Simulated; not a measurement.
Defect: interstitial Zn in silicon, charge state +2. Computed with PBE, PAW (plane waves to 420 eV).

64-site cell at the relaxed PBE lattice, a 2×2×2 k-point mesh shifted by half a step, smearing 0.01 eV, spin-restricted, no finite-size correction. Energies are static. The charge state is imposed; whether it is stable for some Fermi level was not computed. Sites that were not tried may lie lower.

Barriers: single points on a 3×3×3 k-point mesh shifted by half a step at the bands' geometries.

The step: Zn moves alone to another site; the atom moves 2.36 Å along (0.25, -0.25, -0.25) of the unit cell; the moving atom starts with neighbours 4 Si at 2.48, 6 Si at 2.78 Å and ends with 4 Si at 2.48, 6 Si at 2.78 Å.

Problem. Predict the migration barrier of this step from PBE, PAW.

Solution. 359 meV, the same both ways. At the saddle the moving atom has neighbours 4 Si at 2.42, 2 Si at 2.43 Å. The saddle point's order was not checked, and it lies on a symmetry element of the cell, where a band can be held.
